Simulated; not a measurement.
# A computed series for SnO: response to strain

The parent structure is SnO in the litharge type structure (space group P4/nmm, No. 129; layered, stacked along the Cartesian z axis).

```
SnO
1.0
    3.79339     0.00000     0.00000
    0.00000     3.79339     0.00000
    0.00000     0.00000     4.76431
Sn O
2 2
Direct
  0.50000   0.00000   0.24059
  0.00000   0.50000   0.75941
  0.00000   0.00000   0.00000
  0.50000   0.50000   0.00000
```

Cartesian axes are those of the cell as printed.

Strains are applied to the cell and any free atomic positions relax; under biaxial strain the out-of-plane vector relaxes too; under stress the whole cell relaxes.

Calculations: r2SCAN+rVV10 (PAW, without spin-orbit coupling).

| variant | shortest interatomic distance | space group |
|---|---|---|
| base | 2.216 Å | P4/nmm (No. 129) |
| biaxial strain −0.73 %, plane normal [001] | ? | P4/nmm (No. 129) |
| biaxial strain +1.21 %, plane normal [001] | 2.228 Å | P4/nmm (No. 129) |
| biaxial strain +1.80 %, plane normal [001] | 2.233 Å | P4/nmm (No. 129) |
| isotropic strain +1.97 % | 2.238 Å | P4/nmm (No. 129) |
| isotropic strain +5.69 % | 2.280 Å | P4/nmm (No. 129) |
| uniaxial strain ε_xx = −0.65 % | 2.211 Å | Pmmn (No. 59) |
| uniaxial stress, 3 GPa compression along x | ? | Pmmn (No. 59) |
| uniaxial stress, 5 GPa tension along x | 2.158 Å | Pmmn (No. 59) |
| uniaxial stress, 2 GPa compression along x | 2.174 Å | Pmmn (No. 59) |

Problem. Some entries are withheld; estimate them.

Solution. 
- biaxial strain −0.73 %, plane normal [001], shortest interatomic distance: 2.209 Å
- uniaxial stress, 3 GPa compression along x, shortest interatomic distance: 2.163 Å

Stability under load was not tested beyond the relaxation. The final runs are not spin-polarised.
